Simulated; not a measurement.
Adsorption energy and surface dipole of H on the 1x1 (10-10) surface of wurtzite AlN (cut with top plane Al + N), one in a 2x1 cell, started at the site 'top N', worked from the runs' numbers; total energies count from the potentials' own zero.

Host crystal: wurtzite AlN, with a band gap (PBE, scalar-relativistic without spin-orbit coupling).

Method: PBE (plane waves to 420 eV, PAW).

Set-up: 33 atoms, 8.9 Å thick at the start under the adsorbate (thin: gaps and levels are the slab's own); mesh 3x4x1; 0.01 eV smearing; dipole correction on; 16 atoms held, the rest relaxed; start symmetry kept, larger cells not searched; spin-polarised, ending with about 1.0 μB a cell; orders that need a larger cell were not tried, no spin-orbit, no U, no dispersion correction. It is one chosen start, not shown to be the lowest state of the adsorbate.

| quantity | value |
|---|---|
| slab with the adsorbate | -14795.830 eV |
| clean slab, same cell and mesh | -14779.726 eV |
| reference, ½ H2(g) | -15.872 eV |
| area of the cell | 31.42 Å² |
| change of the step from the bottom to the top vacuum level | 0.409 eV |

What is the adsorption energy against this reference?

E(slab + adsorbate) − E(slab) − E(reference) = -0.23 eV, so in this state the adsorbate is more stable than in the reference, at a coverage of 3.18 a nm².

What dipole does adsorption add to the slab along the outward normal (Helmholtz relation, ε₀ = 0.005526 e/(V·Å))?

p = −ε₀·A·ΔV = -0.071 e·Å = -0.34 D; its negative end points to the vacuum, which raises the vacuum level.
